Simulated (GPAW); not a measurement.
```yaml
crystal:
  lattice:
    - [4.48802, 0.00000, 0.00000]
    - [0.00000, 5.47262, 0.00000]
    - [0.00000, 0.00000, 3.42533]
  atoms:
    - { symbol: Fe, position: [0.50000, 0.50000, 0.50000] }
    - { symbol: Fe, position: [0.00000, 0.00000, 0.00000] }
    - { symbol: S, position: [0.29959, 0.87818, 0.50000] }
    - { symbol: S, position: [0.70041, 0.12182, 0.50000] }
    - { symbol: S, position: [0.79959, 0.62182, 0.00000] }
    - { symbol: S, position: [0.20041, 0.37818, 0.00000] }
```

Method of the run: PBE, GPAW PAW datasets PBE (gpaw-data 1.0.1) (plane waves; GPAW).

The set-up and first iterations of a GPAW log for FeS2 (Pnnm, 6 atoms in the cell):

```
Input parameters:
  convergence: {bands: CBM+1.0,
                density: 1e-05,
                energy: 1e-05}
  kpts: {gamma: True,
         size: (4, 4, 5)}
  maxiter: 150
  mode: {ecut: 850.0,
         name: pw}
  nbands: -4
  occupations: {name: methfessel-paxton,
                order: 0,
                width: 0.01}
  symmetry: {symmorphic: False,
             tolerance: 0.0005}
  xc: PBE

species:
  Fe:
    name: Iron
    Z: 26.0
    valence: 8
    core: 18
    charge: 0.0
    file: Fe.PBE.gz

    # Using partial waves for Fe as LCAO basis

  S:
    name: Sulfur
    Z: 16.0
    valence: 6
    core: 10
    charge: 0.0
    file: S.PBE.gz

    # Using partial waves for S as LCAO basis

Reference energy: -112669.388790  # eV

Spin-paired calculation

Convergence criteria:
 Maximum [total energy] change in last 3 cyles: 1e-05 eV / valence electron
 Maximum integral of absolute [dens]ity change: 1e-05 electrons / valence electron
   [... lines left out ...]
  Linear mixing parameter: 0.05
  old densities: 5
  Damping of long wavelength oscillations: 50

Hamiltonian:
  XC and Coulomb potentials evaluated on a 64*80*48 grid
  External potential:
    NoExternalPotential

XC parameters: PBE with 2 nearest neighbor stencil

Number of atoms: 6
Number of atomic orbitals: 34
Number of bands in calculation: 24
Number of valence electrons: 40
Bands to converge: CBM+1.0

Density initialized from atomic densities
  24 bands from LCAO basis set

Atomic positions and initial magnetic moments

Positions:
   0 Fe     2.244010    2.736311    1.712663    ( 0.0000,  0.0000,  0.0000)
   1 Fe     0.000000    0.000000    0.000000    ( 0.0000,  0.0000,  0.0000)
   2 S      1.344566    4.805946    1.712663    ( 0.0000,  0.0000,  0.0000)
   3 S      3.143455    0.666675    1.712663    ( 0.0000,  0.0000,  0.0000)
   4 S      3.588577    3.402985    0.000000    ( 0.0000,  0.0000,  0.0000)
   5 S      0.899444    2.069636    0.000000    ( 0.0000,  0.0000,  0.0000)

Unit cell:
           periodic     x           y           z      points  spacing
  1. axis:    yes    4.488021    0.000000    0.000000    32     0.1403
  2. axis:    yes    0.000000    5.472621    0.000000    40     0.1368
  3. axis:    yes    0.000000    0.000000    3.425326    24     0.1427

  Lengths:   4.488021   5.472621   3.425326
  Angles:   90.000000  90.000000  90.000000

Effective grid spacing dv^(1/3) = 0.1399
     iter     time        total  log10-change:
                         energy   eigst   dens
iter:   1 --:--:--   -39.209526
iter:   2 --:--:--   -38.227260   -0.07  -1.01
iter:   3 --:--:--   -37.754024          -1.07
iter:   4 --:--:--   -37.800873          -1.19
iter:   5 --:--:--   -37.580816          -1.43
```

Question: Will this run converge, and how will it end?

Answer: The run ended unconverged after 150 iterations. It gives no final result for the task that was set. The log goes on:

```
   [... 5 lines left out ...]
iter:  11 --:--:--   -37.581974          -2.10
iter:  12 --:--:--   -37.579841          -2.56
iter:  13 --:--:--   -37.578693          -2.69
   [... lines left out ...]
   [... 11 lines left out ...]
iter:  31 --:--:--   -37.578448c         -4.64
iter:  32 --:--:--   -37.578447c         -4.48
iter:  33 --:--:--   -37.578447c         -4.69
iter:  34 --:--:--   -37.578447c         -4.76
iter:  35 --:--:--   -37.578447c         -5.15c
iter:  36 --:--:--   -37.578447c         -5.24c
iter:  37 --:--:--   -37.578447c         -5.32c
iter:  38 --:--:--   -37.578447c         -5.22c
iter:  39 --:--:--   -37.578447c         -5.77c
   [... 107 lines left out ...]
iter: 147 --:--:--   -37.578447c         -14.89c
iter: 148 --:--:--   -37.578447c         -14.85c
iter: 149 --:--:--   -37.578447c         -14.82c
iter: 150 --:--:--   -37.578447c         -14.80c
Not enough bands for CBM+1.0
Traceback (most recent call last):
   [... frames left out ...]
gpaw.KohnShamConvergenceError: Not enough bands for CBM+1.0
```

The starting cell comes from a database of computed structures (which also holds hypothetical and non-ambient phases and stackings), without a prior relaxation at this level. Its lattice was rescaled by a random factor within 2.5 % of one.

The run was DFT PBE, plane waves, GPAW PAW datasets PBE (gpaw-data 1.0.1). Main settings of its input:

| setting | value |
|---|---|
| mode | pw |
| ecut | 850 eV |
| xc | PBE |
| kpts | 4 4 5 |
| mesh shift (steps) | 0 0 0 |
| occupations.name | methfessel-paxton |
| occupations.width | 0.01 eV |
| occupations.order | 0 |
| nbands | -4 |
| convergence.density | 1e-05 e/electron |
| convergence.energy | 1e-05 eV/electron |
| convergence.bands | CBM+1.0 |
